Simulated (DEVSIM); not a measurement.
System: Au/Ta2O5/p-InP capacitor, at 300 K.

| layer (left to right) | material | thickness (nm) | Na (cm⁻³) |
|---|---|---|---|
| 1 | Ta2O5 | 2.60 | - |
| 2 | InP | 5900 | 1.1e16 |

Metal gate on the left, work function 5.1 eV. Fixed charge at the semiconductor interface 1.3e10 cm⁻² (in units of +e); no interface traps.

Constants are typed, rounded textbook-type inputs, not results; the design itself was drawn at random and stands for no fabricated device. Values at 300 K.

```csv
parameter,Ta2O5,InP
gap (eV),4.4,1.344
affinity (eV),3.3,4.38
permittivity,24,12.5
Nc (cm⁻³),-,5.7e17
Nv (cm⁻³),-,1.1e19
```

Model (solved in DEVSIM): 1D Poisson equation in equilibrium, Boltzmann statistics, complete ionisation; no quantum confinement or tunnelling. Metal contacts follow the ideal Schottky-Mott rule: no Fermi-level pinning, no interface dipoles.

The interface trap density was swept, all else fixed.

```json
[
 {"interface trap density (cm^-2 eV^-1)": "0", "threshold voltage (band bending 2φF) (V)": "0.63", "minimum of the low-frequency capacitance (μF/cm²)": "0.0328", "flat-band voltage (V)": "-0.45"},
 {"interface trap density (cm^-2 eV^-1)": "1e10", "threshold voltage (band bending 2φF) (V)": "0.63", "minimum of the low-frequency capacitance (μF/cm²)": "0.0344", "flat-band voltage (V)": "-0.45"},
 {"interface trap density (cm^-2 eV^-1)": "1e11", "threshold voltage (band bending 2φF) (V)": "0.63", "minimum of the low-frequency capacitance (μF/cm²)": "0.0487", "flat-band voltage (V)": "-0.45"},
 {"interface trap density (cm^-2 eV^-1)": "3e11", "threshold voltage (band bending 2φF) (V)": "0.63", "minimum of the low-frequency capacitance (μF/cm²)": "0.0802", "flat-band voltage (V)": "-0.45"},
 {"interface trap density (cm^-2 eV^-1)": "1e12", "threshold voltage (band bending 2φF) (V)": "0.64", "minimum of the low-frequency capacitance (μF/cm²)": "0.189", "flat-band voltage (V)": "-0.46"},
 {"interface trap density (cm^-2 eV^-1)": "2e12", "threshold voltage (band bending 2φF) (V)": "0.65", "minimum of the low-frequency capacitance (μF/cm²)": "0.339", "flat-band voltage (V)": "-0.46"}
]
```

From the first row to the last the threshold voltage (band bending 2φF) goes from 0.63 to 0.65. From the first row to the last the minimum of the low-frequency capacitance goes from 0.0328 to 0.339.
